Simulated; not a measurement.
Structure of molten Si$_{18}$B$_{6}$O$_{45}$ (periodic cell): The frame is taken from the liquid, at a set temperature of 3000 K (mean kinetic temperature of the stretch 2899 K), run with the CHGNet potential and a short-range wall. O atoms were pushed apart under 1.9 Å during the dynamics, to hinder bonds among them. The volume is set by the preparation, not predicted. It is a model cell: composition and starting density were chosen by hand, and all elements were melted together. The stretch lasted under a few ps.

```
CELL_PARAMETERS angstrom
      9.77793     0.00000     0.00000
      0.00000     9.77793     0.00000
      0.00000     0.00000     9.77793
ATOMIC_POSITIONS crystal
  Si 0.00616 0.61803 0.18721
  Si 0.41464 0.32560 0.27556
  Si 0.15002 0.14417 0.20043
  Si 0.00659 0.85896 0.64633
  Si 0.46111 0.51367 0.52985
  Si 0.86702 0.81945 0.40525
  Si 0.93571 0.44010 0.03123
  Si 0.88056 0.12696 0.34338
  Si 0.62390 0.25833 0.69873
  Si 0.31312 0.81643 0.93915
  Si 0.06603 0.15600 0.91382
  Si 0.33815 0.98401 0.41347
  Si 0.25677 0.02739 0.69238
  Si 0.26122 0.64702 0.16289
  Si 0.78498 0.89213 0.02795
  Si 0.62709 0.41443 0.01852
  Si 0.50648 0.92165 0.13693
  Si 0.83791 0.11700 0.65521
  B  0.58250 0.13486 0.25489
  B  0.69500 0.68761 0.58854
  B  0.62882 0.11139 0.89769
  B  0.44254 0.58347 0.98341
  B  0.41396 0.80399 0.34959
  B  0.90754 0.71950 0.82992
  O  0.59130 0.62349 0.48636
  O  0.18695 0.77272 0.02167
  O  0.49857 0.34808 0.61790
  O  0.41873 0.95286 0.96990
  O  0.61564 0.24741 0.91634
  O  0.84271 0.96224 0.33468
  O  0.52871 0.47008 0.89220
  O  0.65662 0.82261 0.13086
  O  0.37493 0.45852 0.36458
  O  0.37084 0.05437 0.56579
  O  0.03480 0.31000 0.96722
  O  0.02001 0.72864 0.75391
  O  0.51875 0.09095 0.13410
  O  0.79959 0.44303 0.95982
  O  0.76152 0.63357 0.68607
  O  0.90078 0.17344 0.83405
  O  0.12292 0.58649 0.30239
  O  0.90446 0.72406 0.26527
  O  0.15145 0.04816 0.03305
  O  0.72231 0.81890 0.50895
  O  0.19398 0.04252 0.34075
  O  0.26162 0.26603 0.23838
  O  0.12132 0.96915 0.58524
  O  0.48908 0.92618 0.29743
  O  0.98949 0.19942 0.22808
  O  0.89728 0.96213 0.71544
  O  0.50245 0.18653 0.35687
  O  0.77355 0.26292 0.62606
  O  0.71231 0.99098 0.93153
  O  0.29364 0.87858 0.77563
  O  0.71930 0.16892 0.26450
  O  0.43503 0.70560 0.93665
  O  0.32322 0.54035 0.03403
  O  0.41066 0.72288 0.24060
  O  0.53319 0.37213 0.15620
  O  0.93185 0.93078 0.08494
  O  0.03159 0.56899 0.01544
  O  0.56889 0.10564 0.73542
  O  0.92826 0.11810 0.51216
  O  0.83675 0.74392 0.92501
  O  0.33981 0.81218 0.45419
  O  0.90836 0.47354 0.20236
  O  0.96762 0.75528 0.52474
  O  0.21617 0.14878 0.81284
  O  0.39106 0.58986 0.66365
```

Level of theory: PBE, scalar-relativistic without spin-orbit coupling (plane waves to 420 eV, PAW). Sampling: the zone centre alone; Fermi-Dirac width 0.1 eV; no spin polarisation.

What static pressure (without the ions' kinetic part) does the frame have on this sampling and cutoff?

-3.20 GPa

Give the DFT forces beside those of the CHGNet potential, and the mean absolute difference of the components.


```json
[
 {"atom": "Si1", "Fx": "-4.62", "Fy": "-1.73", "Fz": "1.48", "Fx CHGNet": "-3.41", "Fy CHGNet": "-2.30", "Fz CHGNet": "1.98"},
 {"atom": "Si2", "Fx": "0.50", "Fy": "-0.89", "Fz": "0.45", "Fx CHGNet": "1.05", "Fy CHGNet": "-1.27", "Fz CHGNet": "0.37"},
 {"atom": "Si3", "Fx": "-0.09", "Fy": "-1.61", "Fz": "-1.01", "Fx CHGNet": "0.29", "Fy CHGNet": "-1.76", "Fz CHGNet": "-0.26"},
 {"atom": "Si4", "Fx": "0.86", "Fy": "-0.21", "Fz": "-0.84", "Fx CHGNet": "0.95", "Fy CHGNet": "0.52", "Fz CHGNet": "-1.17"},
 {"atom": "Si5", "Fx": "0.30", "Fy": "0.91", "Fz": "3.24", "Fx CHGNet": "0.96", "Fy CHGNet": "-0.43", "Fz CHGNet": "1.27"},
 {"atom": "Si6", "Fx": "-2.11", "Fy": "-2.91", "Fz": "0.41", "Fx CHGNet": "-1.78", "Fy CHGNet": "-2.73", "Fz CHGNet": "0.20"},
 {"atom": "Si7", "Fx": "4.36", "Fy": "-3.87", "Fz": "3.59", "Fx CHGNet": "3.63", "Fy CHGNet": "-3.82", "Fz CHGNet": "3.20"},
 {"atom": "Si8", "Fx": "-1.99", "Fy": "-1.51", "Fz": "-1.35", "Fx CHGNet": "-2.55", "Fy CHGNet": "-1.19", "Fz CHGNet": "-1.01"},
 {"atom": "Si9", "Fx": "-4.99", "Fy": "2.82", "Fz": "-1.28", "Fx CHGNet": "-4.79", "Fy CHGNet": "2.04", "Fz CHGNet": "-1.02"},
 {"atom": "Si10", "Fx": "3.38", "Fy": "5.26", "Fz": "-5.83", "Fx CHGNet": "3.14", "Fy CHGNet": "4.92", "Fz CHGNet": "-5.46"},
 {"atom": "Si11", "Fx": "-0.40", "Fy": "-0.19", "Fz": "-1.18", "Fx CHGNet": "0.16", "Fy CHGNet": "0.32", "Fz CHGNet": "-1.46"},
 {"atom": "Si12", "Fx": "-2.15", "Fy": "3.35", "Fz": "3.12", "Fx CHGNet": "-1.39", "Fy CHGNet": "0.97", "Fz CHGNet": "2.13"},
 {"atom": "Si13", "Fx": "-1.34", "Fy": "-1.98", "Fz": "1.04", "Fx CHGNet": "-1.09", "Fy CHGNet": "-1.92", "Fz CHGNet": "1.24"},
 {"atom": "Si14", "Fx": "-0.06", "Fy": "-0.79", "Fz": "-0.49", "Fx CHGNet": "-0.19", "Fy CHGNet": "-0.51", "Fz CHGNet": "-0.06"},
 {"atom": "Si15", "Fx": "3.73", "Fy": "-3.74", "Fz": "3.24", "Fx CHGNet": "2.26", "Fy CHGNet": "-3.46", "Fz CHGNet": "3.17"},
 {"atom": "Si16", "Fx": "0.31", "Fy": "-2.71", "Fz": "-2.98", "Fx CHGNet": "0.32", "Fy CHGNet": "-2.27", "Fz CHGNet": "-3.08"},
 {"atom": "Si17", "Fx": "2.80", "Fy": "0.19", "Fz": "-7.95", "Fx CHGNet": "2.67", "Fy CHGNet": "-0.02", "Fz CHGNet": "-7.83"},
 {"atom": "Si18", "Fx": "6.31", "Fy": "-2.72", "Fz": "4.05", "Fx CHGNet": "5.51", "Fy CHGNet": "-2.79", "Fz CHGNet": "3.95"},
 {"atom": "B19", "Fx": "2.53", "Fy": "1.89", "Fz": "-0.54", "Fx CHGNet": "2.13", "Fy CHGNet": "1.71", "Fz CHGNet": "-0.31"},
 {"atom": "B20", "Fx": "-0.80", "Fy": "1.04", "Fz": "-3.74", "Fx CHGNet": "-0.75", "Fy CHGNet": "1.33", "Fz CHGNet": "-3.53"},
 {"atom": "B21", "Fx": "1.38", "Fy": "-3.38", "Fz": "-2.19", "Fx CHGNet": "0.15", "Fy CHGNet": "-3.02", "Fz CHGNet": "-2.70"},
 {"atom": "B22", "Fx": "0.16", "Fy": "-3.66", "Fz": "-4.72", "Fx CHGNet": "0.20", "Fy CHGNet": "-3.83", "Fz CHGNet": "-3.83"},
 {"atom": "B23", "Fx": "3.63", "Fy": "-2.71", "Fz": "-2.92", "Fx CHGNet": "2.72", "Fy CHGNet": "-0.73", "Fz CHGNet": "-2.72"},
 {"atom": "B24", "Fx": "2.99", "Fy": "-1.55", "Fz": "-6.02", "Fx CHGNet": "3.83", "Fy CHGNet": "-1.60", "Fz CHGNet": "-6.12"},
 {"atom": "O25", "Fx": "-0.69", "Fy": "-1.67", "Fz": "0.83", "Fx CHGNet": "-1.23", "Fy CHGNet": "-2.30", "Fz CHGNet": "1.41"},
 {"atom": "O26", "Fx": "-0.82", "Fy": "-2.09", "Fz": "4.67", "Fx CHGNet": "-0.94", "Fy CHGNet": "-1.91", "Fz CHGNet": "4.20"},
 {"atom": "O27", "Fx": "2.45", "Fy": "-0.14", "Fz": "0.07", "Fx CHGNet": "2.16", "Fy CHGNet": "1.05", "Fz CHGNet": "-0.27"},
 {"atom": "O28", "Fx": "0.04", "Fy": "-2.66", "Fz": "4.58", "Fx CHGNet": "0.09", "Fy CHGNet": "-2.49", "Fz CHGNet": "4.57"},
 {"atom": "O29", "Fx": "1.21", "Fy": "0.68", "Fz": "0.60", "Fx CHGNet": "1.63", "Fy CHGNet": "0.51", "Fz CHGNet": "0.25"},
 {"atom": "O30", "Fx": "1.08", "Fy": "2.24", "Fz": "-0.26", "Fx CHGNet": "1.28", "Fy CHGNet": "1.71", "Fz CHGNet": "-0.43"},
 {"atom": "O31", "Fx": "-0.55", "Fy": "3.50", "Fz": "4.54", "Fx CHGNet": "-0.64", "Fy CHGNet": "3.25", "Fz CHGNet": "4.34"},
 {"atom": "O32", "Fx": "-1.62", "Fy": "2.23", "Fz": "-1.11", "Fx CHGNet": "-1.42", "Fy CHGNet": "2.13", "Fz CHGNet": "-1.50"},
 {"atom": "O33", "Fx": "1.91", "Fy": "0.49", "Fz": "2.52", "Fx CHGNet": "2.07", "Fy CHGNet": "0.98", "Fz CHGNet": "3.28"},
 {"atom": "O34", "Fx": "-0.87", "Fy": "-0.13", "Fz": "-0.75", "Fx CHGNet": "-0.87", "Fy CHGNet": "-0.12", "Fz CHGNet": "-0.71"},
 {"atom": "O35", "Fx": "0.56", "Fy": "1.86", "Fz": "2.36", "Fx CHGNet": "0.96", "Fy CHGNet": "2.18", "Fz CHGNet": "2.84"},
 {"atom": "O36", "Fx": "0.24", "Fy": "0.34", "Fz": "1.81", "Fx CHGNet": "-0.33", "Fy CHGNet": "-0.07", "Fz CHGNet": "2.24"},
 {"atom": "O37", "Fx": "1.70", "Fy": "0.39", "Fz": "0.99", "Fx CHGNet": "1.76", "Fy CHGNet": "1.03", "Fz CHGNet": "1.01"},
 {"atom": "O38", "Fx": "-8.03", "Fy": "-0.57", "Fz": "-0.92", "Fx CHGNet": "-7.77", "Fy CHGNet": "-0.53", "Fz CHGNet": "-0.97"},
 {"atom": "O39", "Fx": "0.47", "Fy": "-0.13", "Fz": "1.45", "Fx CHGNet": "0.70", "Fy CHGNet": "-0.10", "Fz CHGNet": "1.75"},
 {"atom": "O40", "Fx": "1.32", "Fy": "-1.29", "Fz": "-2.21", "Fx CHGNet": "1.16", "Fy CHGNet": "-2.04", "Fz CHGNet": "-2.36"},
 {"atom": "O41", "Fx": "4.69", "Fy": "1.86", "Fz": "-3.64", "Fx CHGNet": "4.63", "Fy CHGNet": "1.87", "Fz CHGNet": "-3.81"},
 {"atom": "O42", "Fx": "-0.19", "Fy": "0.57", "Fz": "0.52", "Fx CHGNet": "-0.46", "Fy CHGNet": "1.26", "Fz CHGNet": "0.50"},
 {"atom": "O43", "Fx": "-0.95", "Fy": "4.42", "Fz": "2.90", "Fx CHGNet": "-1.73", "Fy CHGNet": "4.22", "Fz CHGNet": "2.81"},
 {"atom": "O44", "Fx": "0.93", "Fy": "-1.25", "Fz": "-0.53", "Fx CHGNet": "1.00", "Fy CHGNet": "-1.05", "Fz CHGNet": "-0.47"},
 {"atom": "O45", "Fx": "1.84", "Fy": "-0.94", "Fz": "-1.43", "Fx CHGNet": "1.43", "Fy CHGNet": "-0.61", "Fz CHGNet": "-1.80"},
 {"atom": "O46", "Fx": "0.20", "Fy": "-0.04", "Fz": "-1.62", "Fx CHGNet": "-0.06", "Fy CHGNet": "-0.21", "Fz CHGNet": "-2.01"},
 {"atom": "O47", "Fx": "2.04", "Fy": "-0.28", "Fz": "2.62", "Fx CHGNet": "1.92", "Fy CHGNet": "-0.59", "Fz CHGNet": "3.01"},
 {"atom": "O48", "Fx": "-2.97", "Fy": "-0.35", "Fz": "6.76", "Fx CHGNet": "-3.00", "Fy CHGNet": "-0.43", "Fz CHGNet": "6.82"},
 {"atom": "O49", "Fx": "0.39", "Fy": "-1.48", "Fz": "2.07", "Fx CHGNet": "0.42", "Fy CHGNet": "-1.69", "Fz CHGNet": "1.96"},
 {"atom": "O50", "Fx": "-1.94", "Fy": "0.25", "Fz": "-0.99", "Fx CHGNet": "-1.87", "Fy CHGNet": "-0.26", "Fz CHGNet": "-0.78"},
 {"atom": "O51", "Fx": "-2.78", "Fy": "1.85", "Fz": "-0.10", "Fx CHGNet": "-2.75", "Fy CHGNet": "1.74", "Fz CHGNet": "-0.45"},
 {"atom": "O52", "Fx": "-2.84", "Fy": "1.98", "Fz": "0.42", "Fx CHGNet": "-2.71", "Fy CHGNet": "2.32", "Fz CHGNet": "0.63"},
 {"atom": "O53", "Fx": "-5.12", "Fy": "6.17", "Fz": "-3.27", "Fx CHGNet": "-4.38", "Fy CHGNet": "5.73", "Fz CHGNet": "-2.96"},
 {"atom": "O54", "Fx": "-1.11", "Fy": "0.55", "Fz": "0.23", "Fx CHGNet": "-1.27", "Fy CHGNet": "0.25", "Fz CHGNet": "-0.04"},
 {"atom": "O55", "Fx": "1.97", "Fy": "-0.48", "Fz": "0.80", "Fx CHGNet": "2.45", "Fy CHGNet": "-0.34", "Fz CHGNet": "0.95"},
 {"atom": "O56", "Fx": "2.52", "Fy": "2.01", "Fz": "-1.10", "Fx CHGNet": "2.73", "Fy CHGNet": "2.34", "Fz CHGNet": "-1.33"},
 {"atom": "O57", "Fx": "-1.80", "Fy": "-1.36", "Fz": "5.05", "Fx CHGNet": "-1.55", "Fy CHGNet": "-1.67", "Fz CHGNet": "4.35"},
 {"atom": "O58", "Fx": "-2.53", "Fy": "-2.77", "Fz": "-3.38", "Fx CHGNet": "-2.17", "Fy CHGNet": "-2.49", "Fz CHGNet": "-3.06"},
 {"atom": "O59", "Fx": "0.75", "Fy": "0.53", "Fz": "-0.50", "Fx CHGNet": "0.34", "Fy CHGNet": "0.41", "Fz CHGNet": "-0.21"},
 {"atom": "O60", "Fx": "-1.83", "Fy": "0.15", "Fz": "-0.70", "Fx CHGNet": "-1.06", "Fy CHGNet": "0.34", "Fz CHGNet": "-0.39"},
 {"atom": "O61", "Fx": "1.75", "Fy": "3.30", "Fz": "0.97", "Fx CHGNet": "1.57", "Fy CHGNet": "3.62", "Fz CHGNet": "0.95"},
 {"atom": "O62", "Fx": "2.40", "Fy": "-0.84", "Fz": "2.22", "Fx CHGNet": "3.00", "Fy CHGNet": "-0.40", "Fz CHGNet": "2.89"},
 {"atom": "O63", "Fx": "-0.91", "Fy": "1.36", "Fz": "-2.33", "Fx CHGNet": "-0.74", "Fy CHGNet": "1.49", "Fz CHGNet": "-2.81"},
 {"atom": "O64", "Fx": "-4.98", "Fy": "2.07", "Fz": "5.68", "Fx CHGNet": "-4.92", "Fy CHGNet": "1.92", "Fz CHGNet": "5.32"},
 {"atom": "O65", "Fx": "-2.10", "Fy": "2.08", "Fz": "2.08", "Fx CHGNet": "-2.13", "Fy CHGNet": "1.95", "Fz CHGNet": "2.35"},
 {"atom": "O66", "Fx": "0.33", "Fy": "-0.72", "Fz": "-1.98", "Fx CHGNet": "0.26", "Fy CHGNet": "-0.90", "Fz CHGNet": "-2.07"},
 {"atom": "O67", "Fx": "0.62", "Fy": "1.34", "Fz": "-2.42", "Fx CHGNet": "0.43", "Fy CHGNet": "1.46", "Fz CHGNet": "-2.55"},
 {"atom": "O68", "Fx": "-1.39", "Fy": "-1.08", "Fz": "-2.25", "Fx CHGNet": "-1.79", "Fy CHGNet": "-0.87", "Fz CHGNet": "-2.36"},
 {"atom": "O69", "Fx": "-0.06", "Fy": "-1.25", "Fz": "-2.81", "Fx CHGNet": "-0.25", "Fy CHGNet": "-0.88", "Fz CHGNet": "-2.09"}
]
```
(forces in eV/Å)
Mean absolute difference 0.345 eV/Å against an r.m.s. DFT component of 2.50 eV/Å.
